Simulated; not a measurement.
The parent structure is WSe$_{2}$ in the 2H-MoS2 type structure (space group P6_3/mmc, No. 194; a = 3.279 Å, c = 12.786 Å; layered, stacked along the Cartesian z axis).

(Cell as relaxed with PBE-D3(BJ).)

Levels (PAW, earlier PAW set): PBE-D3(BJ) (420 eV, no spin-orbit coupling); PBEsol-D3(BJ) (420 eV, scalar-relativistic without spin-orbit coupling).

Each level relaxes its own structure.

```tsv
base	PBE-D3(BJ)	PBEsol-D3(BJ)
volume per atom	19.84 Å³	18.69 Å³
lattice parameter a	3.279 Å	3.230 Å
band gap	0.87 eV	0.67 eV
```

Now apply this change: the layers are restacked (one layer a cell, next layer not shifted, start P-6m2; a/√3 is a third of the long diagonal of a hexagonal layer's cell, and shifts in brackets are in units of the in-plane vectors) and relaxed.

| quantity | PBE-D3(BJ) | PBEsol-D3(BJ) |
|---|---|---|
| energy relative to the base (σ→0) | +38 meV/atom | ? |
| volume per atom | 21.74 Å³ | ? |
| shift of the gap caused by the change | +0.37 eV | ? |
| band gap | 1.24 eV | ? |

Problem. What does PBEsol-D3(BJ) give?

Solution. 
- energy relative to the base (σ→0), PBEsol-D3(BJ): +61 meV/atom
- volume per atom, PBEsol-D3(BJ): 20.64 Å³
- shift of the gap caused by the change, PBEsol-D3(BJ): +0.46 eV
- band gap, PBEsol-D3(BJ): 1.13 eV

PBE-D3(BJ)'s energy relative to the base lies 23 meV/atom below PBEsol-D3(BJ)'s; PBE-D3(BJ)'s volume per atom lies 1.10 Å³ above PBEsol-D3(BJ)'s (5.3 %); PBE-D3(BJ)'s shift of the gap caused by the change lies 0.084 eV below PBEsol-D3(BJ)'s; PBE-D3(BJ)'s band gap lies 0.11 eV above PBEsol-D3(BJ)'s. Neither level is exact; PBEsol-D3(BJ) is the comparison here, not a measurement.

With W present, leaving out spin-orbit coupling can change the band edges. Stability against distortions was not tested.
